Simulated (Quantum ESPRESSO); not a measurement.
A working Quantum ESPRESSO input for Li₃Cd (I4/mmm, 4 atoms in the cell) (DFT, LDA (PZ), plane waves, GBRV 1.5 ultrasoft (LDA) pseudopotentials):

```fortran
&control
 calculation = 'scf'
 prefix = 'run'
 outdir = './tmp'
 pseudo_dir = './'
 tprnfor = .true.
 tstress = .true.
/
&system
 ibrav = 7
 celldm(1) = 7.9733441143
 celldm(3) = 1.852012365997
 nat = 4
 ntyp = 2
 ecutwfc = 40
 ecutrho = 200
 occupations = 'smearing'
 smearing = 'fermi-dirac'
 degauss = 0.0073499
/
&electrons
 conv_thr = 1.0d-10
 mixing_beta = 0.4
/
ATOMIC_SPECIES
Li     6.9400  li_lda_v1.4.uspp.F.UPF
Cd   112.4140  cd_lda_v1.uspp.F.UPF
ATOMIC_POSITIONS alat
Li   -0.5000000000    0.0000000000    0.4630030915
Li    0.0000000000    0.5000000000    0.4630030915
Li    0.0000000000    0.0000000000    0.9260061830
Cd    0.0000000000    0.0000000000    0.0000000000
K_POINTS automatic
11 11 11  0 0 0
```

The run converged in 15 iterations: free energy E − TS -2142.4303 eV; Fermi level (on the code's own zero) 4.41 eV; pressure -1.35 GPa. Each of these slips is then made, one at a time:

(1)
```diff
- smearing = 'fermi-dirac'
+ smearing = 'methfessel'
```

(2) The line is moved from `&electrons` to `&system`:
```diff
+ conv_thr = 1.0d-10
- conv_thr = 1.0d-10
```

### Question
How does each altered input end?

### Answer

(1) A value that the program does not know. The program stopped before any SCF iteration.
```
Error in routine  set_occupations (1):
smearing methfessel unknown
```

(2) A keyword in the wrong namelist. The program stopped before any SCF iteration.
```
Error in routine  read_namelists (1):
bad line in namelist &system: " conv_thr = 1.0d-10" (error could be in the previous line)
```

The starting cell comes from a database of computed structures (which also holds hypothetical and non-ambient phases and stackings), without a prior relaxation at this level. Its lattice was rescaled by a random factor within 2.5 % of one.

Left out of this page: 4 runs of the series outside the window shown, repeating another row's setting, or not comparable.
